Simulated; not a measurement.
Take CdS in the wurtzite structure (space group P6_3mc, No. 186; a = 4.1244 Å, c = 6.7082 Å) as the base. Axes: x lies along a and z along c of the hexagonal cell.

It is then changed as follows: tensor shear ε_xz = +0.67 % (engineering shear γ = 0.0134); the atoms relax in the strained cell.

All numbers come from Kohn–Sham DFT with the PBEsol functional, run with PAW and 420 eV plane waves, spin-orbit coupling left out.

### Question
Give the band edges at the high-symmetry points of the new zone, measured from its valence-band maximum.

### Answer
```json
[
 {"point": "Γ", "valence edge (eV)": "0.00", "conduction edge (eV)": "1.08"},
 {"point": "Y", "valence edge (eV)": "-0.79", "conduction edge (eV)": "3.62"},
 {"point": "M", "valence edge (eV)": "-1.36", "conduction edge (eV)": "3.35"},
 {"point": "A", "valence edge (eV)": "-0.41", "conduction edge (eV)": "2.75"},
 {"point": "L₂", "valence edge (eV)": "-1.34", "conduction edge (eV)": "3.32"},
 {"point": "V₂", "valence edge (eV)": "-0.79", "conduction edge (eV)": "3.62"}
]
```

The gap is 1.08 eV, direct at Γ.

No phonon test of stability was made. Labels are those of the standard path for the cell's own space group.
